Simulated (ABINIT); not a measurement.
ABINIT is run on LuH2 (Fm-3m, 3 atoms in the cell), and the run fails. The aim is a self-consistent single point with DFT, PBEsol, plane waves, PAW (JTH v2.0 PBE PAW, files made for PBE).

Cell that was meant: a = 3.5589 Å, b = 3.5589 Å, c = 3.5589 Å, α = 60.00°, β = 60.00°, γ = 60.00°.

Part of the input:

```
# LuH2, JTH v2.0 LDA PAW
pp_dirpath "./"
pseudos "Lu.LDA_PW-JTH.xml, H.LDA_PW-JTH.xml"
acell 3*1.0
rprim
         0.0000000000    4.7554957926    4.7554957926
```

The program printed (abridged):

```
--- !BeginCycle
solver: {iscf: 17, nstep: 50, nline: 4, wfoptalg: 10, }
tolerances: {tolvrs: 1.00E-11, }
...

     iter   Etot(hartree)      deltaE(h)  residm     nres2
 ETOT  1  -272.46822006847    -2.725E+02 6.415E+01 3.179E+01
 ETOT  2  -281.04876970645    -8.581E+00 6.650E+00 1.849E+03
 ETOT  3  -278.86986626898     2.179E+00 5.379E+00 4.907E+01
 ETOT  4  -279.18796961811    -3.181E-01 9.111E-01 8.410E+01
 ETOT  5  -279.00207143727     1.859E-01 6.537E-01 7.667E+00
   [... 41 lines left out ...]
 ETOT 47  -278.99285437656    -3.695E-12 4.720E-08 7.201E-09
 ETOT 48  -278.99285437656     1.705E-13 1.073E-08 8.309E-09
 ETOT 49  -278.99285437654     1.796E-11 2.747E-08 3.382E-10
 ETOT 50  -278.99285437654    -4.547E-13 6.242E-09 3.214E-11

 Cartesian components of stress tensor (hartree/bohr^3)
  sigma(1 1)=  1.28893485E-04  sigma(3 2)=  0.00000000E+00
  sigma(2 2)=  1.28893485E-04  sigma(3 1)=  0.00000000E+00
  sigma(3 3)=  1.28893485E-04  sigma(2 1)=  0.00000000E+00
 scprqt:  WARNING -
  nstep=   50 was not enough SCF cycles to converge;
  density residual=  3.214E-11 exceeds tolvrs=  1.000E-11

 ----iterations are completed or convergence reached----

 reduced coordinates (array xred) for    3 atoms
       0.000000000000      0.000000000000      0.000000000000
   [... lines left out ...]
 Fermi (or HOMO) energy (hartree) =   0.22985   Average Vxc (hartree)=  -0.38688
 Fermi (or HOMO) energy (eV) =   6.25464   Average Vxc (eV)= -10.52758
   [... lines left out ...]
 prteigrs : prtvol=0 or 1, do not print more k-points.

--- !EnergyTerms
kinetic             :  1.52401659822294E+01
hartree             :  6.84601837892995E+01
xc                  : -6.21149211911661E+00
Ewald energy        : -1.55456008805819E+02
psp_core            :  9.35476924233145E+00
local_psp           : -1.66418159273200E+02
internal            : -2.78992213380016E+02
'-kT*entropy'       : -6.43565325737130E-04
total_energy        : -2.78992856945342E+02
total_energy_eV     : -7.59178172453777E+03
...

-Cartesian components of stress tensor (GPa)         [Pressure= -3.7922E+00 GPa]
- sigma(1 1)=  3.79217662E+00  sigma(3 2)=  0.00000000E+00
- sigma(2 2)=  3.79217662E+00  sigma(3 1)=  0.00000000E+00
- sigma(3 3)=  3.79217662E+00  sigma(2 1)=  0.00000000E+00

 Calculation completed.
```

### Question
Diagnose the run.

### Answer
The fault in the input is that it reads LDA potentials, where PBE files were meant for this PBEsol run. A pseudopotential or PAW dataset holds the core screening of the functional that it was made with. Files made for PBEsol itself would match the run; the PBE files are a stand-in, made for a GGA as PBEsol is. Separately, the run ended unconverged after 50 iterations, with a density residual of 3.214E-11 just above tolvrs = 1.000E-11 and a steady energy. This near miss is no sign of wrong potentials, and a larger nstep or a slightly looser tolvrs is the usual remedy.

The sound input it was made from differs as follows (other fixes are possible):
```diff
-# LuH2, JTH v2.0 LDA PAW
+# LuH2, JTH v2.0 PBE PAW
-pseudos "Lu.LDA_PW-JTH.xml, H.LDA_PW-JTH.xml"
+pseudos "Lu.GGA_PBE-JTH.xml, H.GGA_PBE-JTH.xml"
```

With that input, the run converged in 39 iterations: free energy E − TS -7588.65 eV; Fermi level (on the code's own zero) 6.16 eV; pressure -3.73 GPa (DFT, PBEsol, plane waves, PAW (JTH v2.0 PBE PAW, files made for PBE)).

On the sound input: the starting cell comes from a database of published, mostly measured structures (it also holds non-ambient and calculated ones), without a prior relaxation at this level. The potentials were made for another functional than the one used. With a pressure of about -4 GPa the cell is away from its equilibrium volume at this level.
